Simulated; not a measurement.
Start from Bi2Te2Se (space group R-3m, No. 166; a = 4.304 Å, c = 30.843 Å (hexagonal axes); a cell from a computed database, its experimental status unchecked). Axes: x lies along a and z along c of the hexagonal cell.

Calculations: r2SCAN+rVV10/PAW, no spin-orbit coupling.

Perturbation: tensile biaxial strain of 1.22 % in the plane normal to [001], as in epitaxy on a mismatched substrate; the out-of-plane cell vector and the atoms relax.

What happens to the ratio −ε⊥/ε∥?

The ratio −ε⊥/ε∥ comes out as 1.12.

Estimate the effect on the in-plane stress.

The mean in-plane stress (compression positive) is -0.9 GPa.

Whether these cells are dynamically stable was not tested.
